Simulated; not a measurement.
Step 9 of the relaxation of Na interstitial in alpha quartz, charge +1: positions (Å) and forces (eV/Å). All values below come from PBE, PAW (plane waves to 420 eV). Γ-point k-points, no spin polarisation. The relaxation began from host sites, with small random moves. Other starts of this defect can end lower.

```
244
Lattice="15.0634 0.0000 0.0000 -7.5317 13.0453 0.0000 0.0000 0.0000 16.5285" Properties=species:S:1:pos:R:3:forces:R:3 pbc="T T T"
Si    -1.2293     2.0785     1.8385   -0.0028   -0.0051   -0.0090
Si     2.1373    -0.1025     3.6098    0.0907   -0.0909   -0.0352
Si     1.2850     2.3079     0.0223   -0.0077    0.0179    0.0024
O     -1.0488     3.2098     2.9951    0.0114    0.0124    0.0136
O      0.1930     1.7784     1.1063    0.0028    0.0031   -0.0037
O      1.2685     1.0078     4.3963   -0.0067    0.0160    0.0001
O      0.9105     3.5982     4.7807   -0.0114    0.0255    0.0044
O      3.2311     0.6441     2.6176   -0.0154    0.0029    0.0624
O      2.6745     2.6043     0.8385   -0.0203   -0.0248   -0.0087
Si    -1.1608     2.0836     7.3789    0.0012    0.0055    0.0019
Si     2.4449     0.0415     9.1603   -0.0218    0.0078    0.0078
Si     1.3171     2.2109     5.5080   -0.0280   -0.0167   -0.0215
O     -1.0826     3.2596     8.4990   -0.0074   -0.0061   -0.0009
O      0.3207     1.8484     6.7317   -0.0001   -0.0137   -0.0013
O      1.4918     1.1717     9.8318    0.0185   -0.0113   -0.0030
O      0.8104     3.6747    10.3483    0.0071    0.0074    0.0019
O      3.4786     0.7274     8.0843    0.0170   -0.0057   -0.0095
O      2.8565     2.3194     6.0635    0.0022    0.0454    0.0518
Si    -1.1484     2.0270    12.8554   -0.0012   -0.0020    0.0063
Si     2.3880     0.0165    14.6980   -0.0028   -0.0019   -0.0046
Si     1.3364     2.2872    11.0116   -0.0047   -0.0018    0.0037
O     -1.0256     3.1924    13.9874    0.0081   -0.0027   -0.0073
O      0.2883     1.7581    12.1401    0.0001   -0.0020   -0.0063
O      1.4899     1.1696    15.4115   -0.0166    0.0057    0.0068
O      0.8174     3.6968    15.8524    0.0043   -0.0098   -0.0062
O      3.3381     0.6751    13.5508    0.0037    0.0127    0.0012
O      2.7809     2.5507    11.7087   -0.0030   -0.0001    0.0177
Si    -3.7005     6.4008     1.8045   -0.0041   -0.0056    0.0053
Si    -0.0759     4.3109     3.6881    0.0044    0.0017   -0.0070
Si    -1.2045     6.5959    -0.0346    0.0034    0.0137    0.0006
O     -3.4984     7.5822     2.9029    0.0124    0.0228   -0.0135
O     -2.2882     6.0912     1.0685   -0.0069   -0.0124   -0.0014
O     -1.0076     5.4042     4.4399   -0.0032    0.0033   -0.0197
O     -1.6104     7.9658     4.7655    0.0026    0.0006    0.0007
O      0.8556     5.0061     2.5502   -0.0159   -0.0222   -0.0002
O      0.2311     6.8300     0.6892    0.0048    0.0068    0.0008
Si    -3.6885     6.4311     7.3465   -0.0027   -0.0006    0.0040
Si    -0.1182     4.3660     9.2029   -0.0081    0.0087   -0.0081
Si    -1.1498     6.6060     5.5269    0.0032    0.0034    0.0107
O     -3.5795     7.5816     8.4931   -0.0043   -0.0004    0.0048
O     -2.2447     6.1733     6.6481    0.0050   -0.0025   -0.0007
O     -1.0643     5.4996     9.8788    0.0046   -0.0080    0.0104
O     -1.6160     8.0664    10.2408   -0.0071    0.0113   -0.0103
O      0.8471     5.0231     8.0648    0.0073   -0.0010   -0.0019
O      0.2750     6.9032     6.2478   -0.0042   -0.0087   -0.0055
Si    -3.7134     6.4979    12.8439    0.0011   -0.0131    0.0071
Si    -0.1112     4.3453    14.6739    0.0094    0.0025    0.0065
Si    -1.1826     6.6849    10.9907    0.0003   -0.0093    0.0002
O     -3.5821     7.6267    14.0110   -0.0024    0.0056    0.0021
O     -2.2855     6.2579    12.1082    0.0049    0.0129   -0.0059
O     -1.0879     5.4664    15.3295   -0.0030   -0.0097    0.0007
O     -1.6719     8.0103    15.8429    0.0100   -0.0133   -0.0127
O      0.8352     5.0304    13.5429   -0.0147   -0.0001    0.0065
O      0.2528     6.9168    11.7177   -0.0107    0.0054    0.0021
Si    -6.3045    10.6874     1.7390   -0.0095    0.0044    0.0309
Si    -2.5813     8.6684     3.6731   -0.0136   -0.0237    0.0002
Si    -3.7185    11.0022     0.0387   -0.0236    0.0024    0.0083
O     -6.3349    11.8986     2.8453   -0.0101    0.0424   -0.0259
O     -4.7971    10.5132     1.1642   -0.0005   -0.0147   -0.0213
O     -3.6122     9.6691     4.4384   -0.0008    0.0192    0.0024
O     -4.4330    12.1581     4.7031   -0.0805    0.0094    0.0214
O     -1.6605     9.5142     2.6338   -0.0015    0.0110    0.0215
O     -2.3156    11.3317     0.7968    0.0172    0.0148    0.0047
Si    -6.2569    10.7829     7.3698    0.0071    0.0056   -0.0125
Si    -2.6489     8.7299     9.1684   -0.0023   -0.0022    0.0035
Si    -3.8234    10.8543     5.5062    0.0331   -0.0100   -0.0101
O     -6.0500    12.0324     8.3864   -0.0148   -0.0202    0.0011
O     -4.8286    10.4037     6.6791   -0.0007   -0.0121    0.0211
O     -3.6160     9.7947     9.9240    0.0116   -0.0135    0.0081
O     -4.2097    12.3471    10.3077    0.0053    0.0095    0.0045
O     -1.8114     9.4799     7.9829    0.0034    0.0069   -0.0029
O     -2.3949    11.3534     6.1482   -0.0423    0.0011   -0.0406
Si    -6.2575    10.7915    12.8833   -0.0088   -0.0051   -0.0060
Si    -2.6122     8.7203    14.7199   -0.0022    0.0046    0.0021
Si    -3.7398    10.9727    11.0418   -0.0011    0.0055   -0.0034
O     -6.1227    11.9627    14.0098    0.0001    0.0109    0.0048
O     -4.8187    10.5245    12.1733    0.0089    0.0035   -0.0086
O     -3.5408     9.8372    15.4523   -0.0003   -0.0002    0.0054
O     -4.2211    12.3696    15.8494    0.0245   -0.0087   -0.0034
O     -1.6744     9.4140    13.5870   -0.0009   -0.0024   -0.0035
O     -2.2998    11.2494    11.7409   -0.0083   -0.0042    0.0016
Si     3.7694     2.0190     1.8707    0.0603   -0.0110    0.0002
Si     7.5773     0.0403     3.6775   -0.0600    0.0421    0.0013
Si     6.2717     2.2495     0.0249    0.0017    0.0180   -0.0026
O      4.0975     3.0314     3.1194   -0.0646    0.0248   -0.0476
O      5.1617     1.6948     1.1009    0.0003   -0.0136   -0.0063
O      6.7526     1.2241     4.4758   -0.0621    0.0458    0.0135
O      6.0224     3.7545     4.7903   -0.0015   -0.0009    0.0089
O      8.4716     0.6871     2.5065    0.0152   -0.0222   -0.0277
O      7.6674     2.5579     0.7974    0.0081   -0.0016   -0.0090
Si     3.8957     2.0932     7.3130    0.0152   -0.0060   -0.0010
Si     7.3933     0.0232     9.1445    0.0132    0.0298    0.0009
Si     6.5501     2.4440     5.5742    0.0093   -0.1088   -0.0375
O      3.9393     3.3357     8.3436    0.0307   -0.0009    0.0091
O      5.3552     1.8724     6.5646   -0.0122   -0.0230   -0.0447
O      6.4618     1.1433     9.8619   -0.0076   -0.0234    0.0073
O      5.7724     3.6416    10.3006    0.0040    0.0220   -0.0066
O      8.3585     0.7115     8.0206    0.0060   -0.0066    0.0101
O      7.9240     2.7371     6.3398   -0.0299    0.0247    0.0352
Si     3.8297     2.0623    12.8555    0.0061   -0.0063   -0.0068
Si     7.4311     0.0274    14.6704   -0.0021    0.0048   -0.0027
Si     6.3226     2.2876    11.0139    0.0044    0.0023   -0.0044
O      3.9318     3.2163    14.0005   -0.0032   -0.0025   -0.0133
O      5.2765     1.7933    12.1599   -0.0091   -0.0007    0.0067
O      6.4760     1.1215    15.4044   -0.0169    0.0065    0.0068
O      5.7648     3.6393    15.8833    0.0150   -0.0248    0.0037
O      8.3576     0.7389    13.5386   -0.0019   -0.0032    0.0102
O      7.7637     2.5870    11.7021   -0.0085    0.0021    0.0036
Si     1.3124     6.3848     1.8176   -0.0032    0.0089    0.0036
Si     4.9581     4.3122     3.6761    0.0440   -0.0091    0.0208
Si     3.8096     6.6330    -0.0196    0.0020    0.0055    0.0078
O      1.4157     7.5641     2.9359    0.0137    0.0005   -0.0018
O      2.7568     6.1267     1.1181   -0.0067   -0.0024    0.0026
O      3.9573     5.3575     4.4002   -0.0289    0.0313   -0.0072
O      3.3528     7.9219     4.7472    0.0017    0.0096    0.0059
O      5.7720     4.9928     2.4528    0.0071   -0.0064    0.0029
O      5.2503     6.9125     0.6851    0.0044    0.0068   -0.0085
Si     1.3477     6.4026     7.3659    0.0044    0.0094    0.0007
Si     4.8915     4.3899     9.1606   -0.0141    0.0141   -0.0082
Si     3.8361     6.5670     5.4944    0.0076   -0.0126    0.0101
O      1.5046     7.5608     8.4945   -0.0196    0.0002    0.0054
O      2.7716     6.1091     6.6356    0.0154   -0.0062   -0.0021
O      3.9234     5.4906     9.8581    0.0044   -0.0114    0.0094
O      3.3446     8.0251    10.3820    0.0064   -0.0042    0.0055
O      5.8983     5.0706     8.0784   -0.0075    0.0009    0.0066
O      5.2796     6.8540     6.1821   -0.0151    0.0075   -0.0031
Si     1.3099     6.4266    12.8560    0.0110   -0.0184   -0.0027
Si     4.8818     4.3336    14.7010   -0.0069    0.0039   -0.0005
Si     3.8242     6.6175    11.0379   -0.0006   -0.0024   -0.0156
O      1.4166     7.5844    13.9968   -0.0032    0.0101   -0.0020
O      2.7547     6.1404    12.1654    0.0092    0.0082    0.0012
O      3.9424     5.4835    15.3627   -0.0056   -0.0020    0.0007
O      3.3036     8.0200    15.8328    0.0032   -0.0046   -0.0067
O      5.8668     4.9765    13.5749    0.0066    0.0031    0.0047
O      5.2788     6.8312    11.7275   -0.0069   -0.0093    0.0068
Si    -1.2136    10.8926     1.9061   -0.0031   -0.0129   -0.0305
Si     2.3863     8.6476     3.6583   -0.0042    0.0007   -0.0001
Si     1.2957    11.0059     0.0155    0.0045    0.0020   -0.0077
O     -1.1010    12.1006     3.0337    0.0016    0.0055    0.0232
O      0.2267    10.6569     1.2002   -0.0111   -0.0081    0.0060
O      1.4401     9.7273     4.4200   -0.0067   -0.0056   -0.0033
O      0.9617    12.3111     4.7482    0.0082   -0.0130    0.0186
O      3.3107     9.3798     2.5395   -0.0033   -0.0143   -0.0045
O      2.7548    11.2376     0.6920    0.0077    0.0002   -0.0061
Si    -1.2953    10.8454     7.2779    0.0271   -0.0058    0.0351
Si     2.4226     8.6889     9.2181   -0.0059    0.0059   -0.0090
Si     1.3154    10.9183     5.5132    0.0298    0.0116   -0.0074
O     -1.1277    12.0203     8.3869   -0.0145   -0.0144   -0.0081
O      0.1235    10.5427     6.5530   -0.0155    0.0081   -0.0183
O      1.4290     9.7994     9.8682    0.0079   -0.0196    0.0082
O      0.7816    12.3317    10.2591   -0.0019   -0.0075   -0.0023
O      3.4006     9.3757     8.1145    0.0101    0.0037    0.0016
O      2.7146    11.1725     6.2823   -0.0201   -0.0070    0.0179
Si    -1.2072    10.7873    12.8558   -0.0060    0.0044    0.0003
Si     2.3341     8.7136    14.7219    0.0073   -0.0080   -0.0005
Si     1.2845    10.9689    10.9910   -0.0023    0.0048    0.0000
O     -1.0596    11.9638    13.9710    0.0036    0.0033   -0.0032
O      0.2148    10.5033    12.1239    0.0058    0.0013    0.0050
O      1.3543     9.7793    15.4721   -0.0084    0.0093    0.0124
O      0.8581    12.3752    15.7869    0.0077   -0.0102   -0.0051
O      3.2527     9.4557    13.6029   -0.0049    0.0085    0.0007
O      2.7173    11.2609    11.6987   -0.0035    0.0105    0.0023
Si     8.8538     2.1132     1.8135   -0.0140   -0.0048    0.0271
Si    12.4184    -0.0182     3.6682   -0.0088   -0.0051    0.0012
Si    11.3668     2.3502    -0.0466   -0.0137   -0.0142    0.0045
O      8.9972     3.2354     2.9834    0.0068    0.0003   -0.0098
O     10.2475     1.8760     1.0337   -0.0092    0.0206   -0.0014
O     11.4813     1.0822     4.4149   -0.0060    0.0032    0.0048
O     10.9115     3.6390     4.8126    0.0041   -0.0081   -0.0010
O     13.3316     0.6944     2.5246   -0.0114    0.0016   -0.0101
O     12.7694     2.6108     0.7307    0.0250   -0.0005    0.0035
Si     8.9589     2.1044     7.4442    0.0084    0.0111   -0.0320
Si    12.4373     0.0268     9.1914   -0.0053    0.0016   -0.0016
Si    11.4120     2.2679     5.5286    0.0079   -0.0006    0.0040
O      9.0854     3.1896     8.6368    0.0011    0.0031    0.0118
O     10.3760     1.8209     6.7087   -0.0036   -0.0063   -0.0140
O     11.4806     1.1651     9.8558    0.0072   -0.0089    0.0086
O     11.0000     3.7455    10.3638   -0.0032    0.0039   -0.0002
O     13.4189     0.6979     8.0740    0.0079    0.0036    0.0026
O     12.8787     2.5212     6.1880   -0.0131    0.0069    0.0108
Si     8.8451     2.1190    12.8294    0.0050    0.0102   -0.0031
Si    12.4190     0.0166    14.6738    0.0060   -0.0001   -0.0011
Si    11.3949     2.3077    11.0203   -0.0001    0.0002   -0.0128
O      8.9807     3.2805    13.9624    0.0045   -0.0028   -0.0023
O     10.2814     1.8521    12.1164    0.0058   -0.0153    0.0028
O     11.5269     1.1870    15.3598    0.0041    0.0041   -0.0075
O     10.8979     3.7343    15.7764    0.0117    0.0074   -0.0081
O     13.4320     0.6477    13.5660   -0.0006   -0.0059   -0.0055
O     12.8407     2.4947    11.7305   -0.0085    0.0196    0.0139
Si     6.3077     6.3936     1.8054   -0.0014   -0.0018    0.0110
Si     9.9578     4.3421     3.6943    0.0090   -0.0041   -0.0021
Si     8.8219     6.6367    -0.0062   -0.0019    0.0112    0.0048
O      6.4389     7.4990     2.9971    0.0067    0.0209   -0.0170
O      7.7511     6.1213     1.1120   -0.0109   -0.0026   -0.0064
O      8.9981     5.4353     4.4173   -0.0109    0.0057   -0.0057
O      8.3849     7.9927     4.7687    0.0045    0.0013   -0.0104
O     10.8863     5.0416     2.5574   -0.0063    0.0086    0.0019
O     10.2552     6.8922     0.7187    0.0091   -0.0030   -0.0012
Si     6.3473     6.4518     7.3434    0.0087   -0.0123   -0.0009
Si    10.0141     4.3830     9.2378   -0.0114    0.0036   -0.0096
Si     8.8709     6.6312     5.5152    0.0059   -0.0042    0.0026
O      6.4135     7.6439     8.4473   -0.0066   -0.0210    0.0038
O      7.8000     6.1968     6.6617   -0.0037    0.0151    0.0080
O      9.0426     5.5016     9.8971    0.0072   -0.0061    0.0021
O      8.2693     8.0004    10.3484   -0.0068    0.0039    0.0096
O     10.8888     5.0373     8.0305    0.0119    0.0039    0.0055
O     10.3122     6.9154     6.2105   -0.0015   -0.0039   -0.0023
Si     6.3506     6.3552    12.8582   -0.0030    0.0023   -0.0039
Si     9.9323     4.4058    14.6487   -0.0050   -0.0026    0.0139
Si     8.8382     6.6446    11.0368   -0.0061   -0.0007   -0.0025
O      6.4831     7.5200    13.9827   -0.0097    0.0122   -0.0133
O      7.7855     6.0840    12.1457    0.0127   -0.0024    0.0081
O      8.9670     5.5057    15.3606    0.0012    0.0026    0.0011
O      8.3134     8.0348    15.8590    0.0013   -0.0124   -0.0126
O     10.8716     5.0960    13.5148   -0.0022    0.0068   -0.0159
O     10.2544     6.9993    11.7494   -0.0025    0.0074   -0.0056
Si     3.8075    10.7576     1.8370   -0.0030    0.0112    0.0088
Si     7.3918     8.6437     3.6543   -0.0094   -0.0117    0.0067
Si     6.2595    10.9130    -0.0555   -0.0017    0.0106    0.0132
O      3.9206    11.9215     2.9716    0.0082   -0.0011   -0.0063
O      5.2568    10.4803     1.1522   -0.0083   -0.0068   -0.0108
O      6.4549     9.7624     4.3713    0.0054   -0.0047   -0.0042
O      5.8572    12.3187     4.7671    0.0112    0.0047    0.0056
O      8.2951     9.3179     2.4730    0.0092   -0.0003    0.0115
O      7.7567    11.1231     0.5464    0.0031   -0.0043   -0.0098
Si     3.8390    10.7540     7.3796    0.0090   -0.0001   -0.0066
Si     7.3432     8.7241     9.2277    0.0140    0.0052   -0.0097
Si     6.3240    10.9404     5.4891   -0.0065   -0.0063    0.0056
O      3.9691    11.9579     8.4660   -0.0068   -0.0023    0.0053
O      5.2545    10.4870     6.6265   -0.0069    0.0071   -0.0039
O      6.3801     9.8223     9.9348   -0.0086   -0.0103    0.0048
O      5.8125    12.3798    10.3526   -0.0006    0.0054   -0.0003
O      8.3150     9.4568     8.1488   -0.0087    0.0195    0.0019
O      7.7633    11.2185     6.1994    0.0039   -0.0023    0.0050
Si     3.7601    10.8117    12.8665    0.0081   -0.0116   -0.0059
Si     7.3681     8.6786    14.6926   -0.0051    0.0045    0.0097
Si     6.2817    10.9933    11.0634    0.0028    0.0018   -0.0121
O      3.8739    12.0121    13.9598   -0.0117    0.0021    0.0062
O      5.2134    10.5242    12.1963    0.0020    0.0054    0.0151
O      6.3199     9.7413    15.3464    0.0063   -0.0004   -0.0001
O      5.7737    12.3131    15.8146   -0.0018   -0.0002   -0.0027
O      8.3201     9.4135    13.5957    0.0100   -0.0123    0.0057
O      7.7324    11.2528    11.7497   -0.0094    0.0010    0.0009
Na     4.6412     0.6335     4.5940    0.1642   -0.0034    0.0056
```

The cell's energy here lies 0.13 eV above the relaxed end, reached after 16 steps.
